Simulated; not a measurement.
# polar orthorhombic HfO2 (1 0 0) on alpha cristobalite (0 0 1), 2 Lu on Hf sites and one O taken out at each interface (film strained to the substrate, started from cuts of the bulks and a machine-learned relaxation; metallic at this level, with no gap by band count; slabs Si8O16 and Hf8Lu4O22, which can lie off the formulas)

A periodic stack without vacuum, polar orthorhombic HfO2 (1 0 0) on alpha cristobalite (0 0 1), 2 Lu on Hf sites and one O taken out at each interface (film strained to the substrate, started from cuts of the bulks and a machine-learned relaxation; metallic at this level, with no gap by band count; slabs Si8O16 and Hf8Lu4O22, which can lie off the formulas): substrate slab Si8O16, film Hf8Lu4O22, surface cells [[0, 1], [-1, 0]] and [[0, 1], [-1, 0]], film strained by -0.4 and +0.3 %, outermost planes O/O and Hf/Hf as cut, which need not be the usual terminations and can put a slab off its formula.

The start was prepared with a machine-learned potential, and the result is one local minimum, with the in-plane cell held and each force component under 0.04 eV/Å; the film can end far from its bulk form.

Computed with PBE (plane waves to 420 eV, PAW). The relaxation and the slope of the potential are without spin polarisation, though a spin-polarised state lies lower at this geometry. No spin–orbit coupling; PBE gaps are too small against experiment. Its k-point mesh 5×5×1, Fermi–Dirac width 0.05 eV.

```
Item                                                                                                        Value
--------------------------------------------------------------------------------  -------------------------------
interface area                                                                                            25.8 Å²
period                                                                                                    33.37 Å
heights between the nearest atoms of the two slabs at the two interfaces                          2.27 and 1.92 Å
Lu–Si contacts across the interfaces within 1.22 times the sum of covalent radii                   2, mean 3.51 Å
Lu–O contacts across the interfaces within 1.22 times the sum of covalent radii                    2, mean 2.27 Å
spin-polarised check at this geometry                                             keeps a moment, energy -0.10 eV
slope of the mean potential energy in the substrate                                                -8.1 MV/cm × e
```

```
CELL_PARAMETERS angstrom
      5.08280     0.00037     0.10703
      0.00238     5.07961    -0.20566
      2.81396    -0.07152    33.46600
ATOMIC_POSITIONS crystal
  Si 0.10650 0.13824 0.14519
  Si 0.82261 0.69896 0.04324
  Si 0.64276 0.21396 0.09206
  Si 0.15251 0.65268 0.19850
  O  0.14967 0.34799 0.18197
  O  0.33603 0.15964 0.10823
  O  0.66294 0.51388 0.07657
  O  0.81971 0.18660 0.12949
  O  0.11896 0.62811 0.02949
  O  0.10765 0.84356 0.16240
  O  0.43834 0.71226 0.21471
  O  0.73967 0.00538 0.05517
  Si 0.95685 0.19939 0.35739
  Si 0.61693 0.75834 0.25163
  Si 0.49484 0.27436 0.30463
  Si 0.01917 0.71419 0.40973
  O  0.00655 0.40745 0.39438
  O  0.18497 0.22395 0.32015
  O  0.52195 0.57105 0.28861
  O  0.66845 0.25074 0.34253
  O  0.92477 0.69710 0.23615
  O  0.95983 0.89913 0.37329
  O  0.20555 0.80344 0.44161
  O  0.59158 0.06389 0.26843
  Hf 0.19458 0.46057 0.58498
  Hf 0.63810 0.46070 0.65512
  Lu 0.72098 0.91913 0.58145
  Lu 0.21687 0.85737 0.50968
  O  0.98968 0.23069 0.63455
  O  0.52595 0.27759 0.59979
  O  0.07859 0.14803 0.54981
  O  0.46139 0.68971 0.54485
  O  0.95929 0.62932 0.53978
  O  0.92984 0.70871 0.62102
  O  0.41348 0.73039 0.62718
  Hf 0.07011 0.49042 0.74581
  Hf 0.52300 0.51343 0.81412
  Hf 0.57716 0.95340 0.73512
  Hf 0.12672 0.93001 0.66666
  O  0.89089 0.30484 0.79939
  O  0.41382 0.29241 0.76271
  O  0.46964 0.14063 0.68216
  O  0.94410 0.15164 0.71849
  O  0.34931 0.67407 0.70503
  O  0.85386 0.66824 0.69787
  O  0.79961 0.76973 0.77644
  O  0.29475 0.77663 0.78305
  Lu 0.99436 0.52751 0.89988
  Lu 0.38481 0.58780 0.97196
  Hf 0.47571 0.98833 0.89494
  Hf 0.01781 0.98048 0.82581
  O  0.31487 0.30191 0.93036
  O  0.34851 0.20671 0.84609
  O  0.83528 0.16262 0.88163
  O  0.26035 0.73059 0.85943
  O  0.75030 0.71320 0.85475
  O  0.69503 0.75535 0.93920
  O  0.19060 0.81931 0.93901
```
